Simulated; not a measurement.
**PbTe, pressure series**

The reference is PbTe in the rock salt structure (space group Fm-3m, No. 225; a = 6.4420 Å).

Cell and atoms are relaxed at each pressure.

The values are results of PBEsol (plane waves to 420 eV, PAW, scalar-relativistic without spin-orbit coupling), not measurements.

Candidates:
(a) pressure −1 GPa
(b) pressure −2 GPa
(c) pressure 0.3 GPa
(d) pressure 5 GPa

For the base:

| Item | Result |
|---|---|
| Band gap | 0.65 eV |

Question: Order them by band gap, lowest first.

Answer: (d) pressure 5 GPa (0.42 eV), (c) pressure 0.3 GPa (0.63 eV), (a) pressure −1 GPa (0.70 eV), (b) pressure −2 GPa (0.75 eV)

Spin-orbit coupling, missing from the scalar runs, can matter with Pb and Te. Load acts through the strain it causes; cell and atoms are relaxed under it. Whether these cells are dynamically stable was not tested. No other phases were tried under pressure.

The program is a quantum-chemistry and plane-wave code.
